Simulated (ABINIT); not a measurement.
**Short convergence ladders for Br (Cm, 4 atoms in the cell)**

```
CELL_PARAMETERS angstrom
      2.23328    -3.32499     0.00000
      2.23328     3.32499     0.00000
      0.00000     0.00000     8.69384
ATOMIC_POSITIONS crystal
  Br 0.86100 0.86100 0.89475
  Br 0.63900 0.63900 0.38900
  Br 0.36100 0.36100 0.61100
  Br 0.13900 0.13900 0.11100
```

Base method: PBE, PAW (JTH v2.0 PBE PAW) (plane waves; ABINIT).

Base settings: pseudos = [Br.GGA_PBE-JTH.xml]; ecut = 40 Ry; pawecutdg = 80 Ry; occopt = 3; tsmear = 0.00073499 Ha; ngkpt = 3 3 2; nshiftk = 1; shiftk = 0 0 0; potentials = JTH v2.0 PBE PAW; nband = 19.

The count of work is k-points × plane waves × bands × iterations; it is no time. Core times come from one kind of shared machine, to one figure; runs under 30 s give none.

**Shifted k-point meshes**

In this ladder: shiftk = 0.5 0.5 0.5.

Only quantities that move along the ladder and can be compared are tabulated.

These are the values that this program gave, and no reference: the one-centre exchange-correlation terms come from a truncated expansion.

```tsv
ngkpt	free energy less the last step's (meV/atom)	largest difference of a force vector from the last step's (eV/Å)	count of work / last	core time / last (rough)
2 2 1	10.88	0.279	0.014	–
3 3 2	-0.98	0.022	0.043	0.09
5 5 2	-0.39	0.006	0.11	0.2
6 6 3	0.03	0.000	0.24	0.3
8 8 4	0.00	0.000	0.48	0.4
10 10 5	0.00	0.000	1.0	1
```

Coarsest ngkpt that holds the forces within 0.02 eV/Å of the last step, with all finer ones: 5 5 2, at 0.11 of the last step's count of work and about 0.2 of the last step's time; the step before is off by 0.022 eV/Å.

Coarsest ngkpt that holds the free energy within 5 meV/atom of the last step, with all finer ones: 3 3 2, at 0.043 of the last step's count of work and about 0.09 of the last step's time; the step before is off by 11 meV/atom.

**The width of Fermi-Dirac smearing**

The mesh stays at the base's, so the ladder's end is converged at best in this setting alone.

Only quantities that move along the ladder and can be compared are tabulated; the gap is left out on so coarse a mesh.

These are the values that this program gave, and no reference: the one-centre exchange-correlation terms come from a truncated expansion.

```tsv
tsmear	free energy less the last step's (meV/atom)	pressure (GPa)	largest difference of a force vector from the last step's (eV/Å)
0.0367493 Ha	-649.93	8.68	2.333
0.0183747 Ha	-91.02	4.38	0.702
0.00734986 Ha	-1.05	2.82	0.026
0.00367493 Ha	0.00	2.77	0.000
```

Widest tsmear that holds the pressure within 0.5 GPa of the last step, with all finer ones: 0.00734986 Ha; the step before is off by 1.6 GPa.

Widest tsmear that holds the forces within 0.02 eV/Å: not settled: the last two steps still differ by 0.026 eV/Å, over half the tolerance, so the ladder does not show it.

Widest tsmear that holds the free energy within 5 meV/atom of the last step, with all finer ones: 0.00734986 Ha; the step before is off by 91 meV/atom.

On the base run: the starting cell has typed, rounded lattice constants, without a prior relaxation at this level. Its lattice was rescaled by up to half a per cent. One atom was moved a little off its site on purpose. In the base run, forces exceed 1 eV/Å.
